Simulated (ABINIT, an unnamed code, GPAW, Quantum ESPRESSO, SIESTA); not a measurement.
## Code comparison for Rb₂Te (Fm-3m, 3 atoms in the cell)

Self-consistent single point.

```xyz
3
Lattice="0.0000 4.2811 4.2811 4.2811 0.0000 4.2811 4.2811 4.2811 0.0000" Properties=species:S:1:pos:R:3 pbc="T T T"
Rb     2.1406     2.1406     2.1406
Rb     6.4217     6.4217     6.4217
Te     0.0000     0.0000     0.0000
```

Shared settings, as the unnamed code writes them: kpoints.mp_grid.grid = 2 2 2; scf.occupations.method = fermi_dirac; scf.occupations.width = 0.02 eV. Potentials and cutoffs stand in the table.

```csv
code,model,pressure (GPa),gap on the mesh (eV),cutoff
unnamed code,"LDA (PW92), PAW files made with PBE",-1.15,1.594,420 eV
Quantum ESPRESSO,"LDA (PZ), GBRV 1.5 ultrasoft (LDA) pseudopotentials",-1.16,1.594,40 Ry
ABINIT,"LDA (PW92), norm-conserving pseudopotentials (PseudoDojo nc-sr-04 LDA standard)",-1.16,1.594,1116 eV
GPAW,"LDA (Perdew-Wang 92), GPAW PAW datasets LDA (gpaw-data 1.0.1)",-1.15,1.600,550 eV
SIESTA,"LDA PW92, numerical atomic orbitals DZP, PseudoDojo LDA standard norm-conserving potentials (rewritten from UPF to PSML)",-1.18,1.363,grid 400 Ry
```

Gaps are read on the mesh.

On the unnamed code's run: spin-orbit coupling is off.

The spread over the programs that give each value: pressure within 0.03 GPa; gap on the mesh within 0.237 eV.

SIESTA uses small atom-centred bases, whose incompleteness enters pressures, forces and empty levels differently from a plane-wave cutoff. The unnamed code's pressure is given at a fixed set of plane waves, as the other plane-wave codes print theirs. The same LDA comes in different parametrisations, which differ slightly. In the gap, SIESTA (by 0.231) lies more than 0.12 eV from the median of the plane-wave programs.

On the base mesh (6 6 6) the same programs gave: the unnamed code pressure -1.26 GPa, gap on the mesh 1.648 eV; Quantum ESPRESSO pressure -1.27 GPa, gap on the mesh 1.648 eV; ABINIT pressure -1.27 GPa, gap on the mesh 1.648 eV; GPAW pressure -1.26 GPa, gap on the mesh 1.654 eV; SIESTA pressure -1.28 GPa, gap on the mesh 1.407 eV.

The values differ from the base mesh's, so the mesh still matters here: the table compares the programs at equal settings.

The starting cell comes from a database of computed structures (which also holds hypothetical and non-ambient phases and stackings), without a prior relaxation at this level.

Left out of this page: Elk (not drawn, or without a comparable value).

Keys are those of the unnamed code.
